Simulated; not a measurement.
## Effect of holes 3.0×10^21 cm⁻³ on KNbO3

The reference is KNbO3 in the cubic perovskite structure (space group Pm-3m, No. 221; a = 3.986 Å).

Perturbation: hole doping at 3.0×10^21 cm⁻³ (0.190 per cell), with a uniform compensating background at fixed cell and a 300 K Fermi–Dirac width.

All numbers come from PBEsol, no spin-orbit coupling. Settings: 12×12×12 k-points, 0.0259 eV Fermi–Dirac smearing.

```csv
quantity,base,changed,shift
gap between the host's bands,1.53 eV,1.63 eV,+0.10 eV
gap character,"indirect, R → Γ","indirect, R → Γ",–
Fermi level relative to the doped band's edge (positive inside the band; to 0.05 eV),–,+0.10 eV,–
```

Final structure:

```xyz
5
Lattice="3.9865 0.0000 0.0000 0.0000 3.9865 0.0000 0.0000 0.0000 3.9865" Properties=species:S:1:pos:R:3 pbc="T T T"
K      0.0000     0.0000     0.0000
Nb     1.9932     1.9932     1.9932
O      0.0000     1.9932     1.9932
O      1.9932     1.9932     0.0000
O      1.9932     0.0000     1.9932
```
Cell charge +0.190061.

Carriers are added with a uniform compensating background; total energy and stress of such cells depend on the potential's zero and are not compared; many-body gap narrowing is missing at this level. No phonon test of stability was made. Many cubic perovskites are stable only at high temperature; tilts and polar distortions were not tested. This is not the structure that KNbO3 has at room temperature and ambient pressure.
